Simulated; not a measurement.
Unnamed-code run on Ta3W (I4mm, 4 atoms in the cell): self-consistent single point.

Computed with LDA (PW92), harder PAW files (source: dft) made with PBE (plane waves; the unnamed code).

The change in words: lattice scaled by 0.98; basis.ecutwfc: 420 eV → 760 eV; hamiltonian.pseudopotentials: {kind: paw} (the program's default PAW files) → {kind: paw, source: dft}. Reference geometry:
```
CELL_PARAMETERS angstrom
      0.00000     3.25084     3.25084
      3.25084     0.00000     3.25084
      3.25084     3.25084     0.00000
ATOMIC_POSITIONS crystal
  Ta 0.25000 0.25000 0.25000
  Ta 0.75000 0.75000 0.75000
  Ta 0.50769 0.50769 0.49231
  W  0.00000 0.00000 0.00000
```

Reference input (self-consistent single point, DFT, LDA (PW92), plane waves, PAW files made with PBE): basis.ecutwfc = 420 eV; kpoints.mp_grid.grid = 7 7 7; hamiltonian.xc = lda; hamiltonian.pseudopotentials = {kind: paw} (the program's default PAW files); scf.occupations.method = gaussian; scf.occupations.width = 0.1 eV. This run's input differs from it in these lines:

Unnamed-code input:
```diff
@@ -2,5 +2,5 @@
   lattice:
-    - [0.000000, 3.250839, 3.250839]
-    - [3.250839, 0.000000, 3.250839]
-    - [3.250839, 3.250839, 0.000000]
+    - [0.000000, 3.185822, 3.185822]
+    - [3.185822, 0.000000, 3.185822]
+    - [3.185822, 3.185822, 0.000000]
   atoms:
@@ -11,3 +11,3 @@
 basis:
-  ecutwfc: 420.0
+  ecutwfc: 760.0
 kpoints:
@@ -16,3 +16,3 @@
   xc: lda
-  pseudopotentials: { paw: { folder: ./paw }, kind: paw }
+  pseudopotentials: { kind: paw, source: dft }
 scf:
```

The program printed (abridged):

```
SCF iter   1: F=—  HF=-67227.653500 eV  |F-HF|=—  |Δ(HF+E_count)|=         —  Δρ=1.74e-1  dr2=4.76e1  ethr=3.10e-3  ⟨swp⟩=5.2  Hψ=8823  notcnv=0  defer=44
all-band conjugate gradients solve this SCF's bands
preconditioner: auto → Kerker (q_TF=auto, 2.976 Å⁻¹)
SCF iter   2: F=—  HF=-67218.785659 eV  |F-HF|=—  |Δ(HF+E_count)|=    8.87e0  Δρ=6.40e-2  dr2=5.65e0  ethr=3.10e-3  ⟨swp⟩=4.1  Hψ=5983  notcnv=0  defer=187
   [... lines left out ...]
SCF iter   8: F=—  HF=-67217.488766 eV  |F-HF|=—  |Δ(HF+E_count)|=   2.84e-4  Δρ=1.27e-4  dr2=1.39e-5  ethr=1.24e-6  ⟨swp⟩=2.0  Hψ=4397  notcnv=0  defer=172
SCF iter   9: F=—  HF=-67217.488978 eV  |F-HF|=—  |Δ(HF+E_count)|=   2.11e-4  Δρ=1.81e-4  dr2=4.65e-5  ethr=1.28e-8  ⟨swp⟩=2.5  Hψ=4967  notcnv=0  defer=172
SCF iter  10: F=—  HF=-67217.488970 eV  |F-HF|=—  |Δ(HF+E_count)|=   8.15e-6  Δρ=1.04e-5  dr2=1.11e-7  ethr=1.28e-8  ⟨swp⟩=2.0  Hψ=4473  notcnv=0  defer=172
SCF iter  11: F=-67217.488970 eV  HF=-67217.488970 eV  |F-HF|=4.86e-9  |Δ(HF+E_count)|=   7.83e-8  Δρ=3.67e-6  dr2=7.58e-9  ethr=9.17e-11  ⟨swp⟩=12.7  Hψ=13394  notcnv=0
SCF 1 converged in 11 iterations: F = -67217.488970 eV  dr2 = 7.58e-9
Free energy (F): -67217.488970 eV
Internal energy: -67217.463464 eV  (E = F + TS)
E sigma→0 (E₀):  -67217.476217 eV
Entropy (-TS):   -0.025506 eV (-6.376 meV/atom)
Fermi energy:    25.421463 eV
--- Forces (eV/Å), atoms counted from 1 ---
  atom   1  Ta    -0.00000000    -0.00000000     0.30955464
  atom   2  Ta    -0.00000000     0.00000000     0.30955464
  atom   3  Ta     0.00000000     0.00000000    -0.73394745
  atom   4  W      0.00000000     0.00000000     0.11487090
--- Stress (GPa, compression-positive) ---
        7.658245       0.000000      -0.000000
        0.000000       7.658245       0.000000
       -0.000000       0.000000       7.603307
  P = ⅓ Tr σ = 7.6399 GPa (76.399 kbar)
  The stress holds the Pulay correction. Without it, at fixed plane waves, as pw.x and ABINIT print it: P = 7.6326 GPa
```

The run converged in 11 iterations. Against the reference run the pressure goes from -6.91 to 7.64 GPa and the largest force goes from 0.601 to 0.734 eV/Å.

The starting cell comes from a database of computed structures (which also holds hypothetical and non-ambient phases and stackings), without a prior relaxation at this level. Its lattice was rescaled by up to half a per cent. One atom was moved a little off its site on purpose. For this run, on top of that: lattice scaled by 0.98. Spin polarisation is off. The unnamed code's pressure includes its estimate of the finite-basis (Pulay) stress.
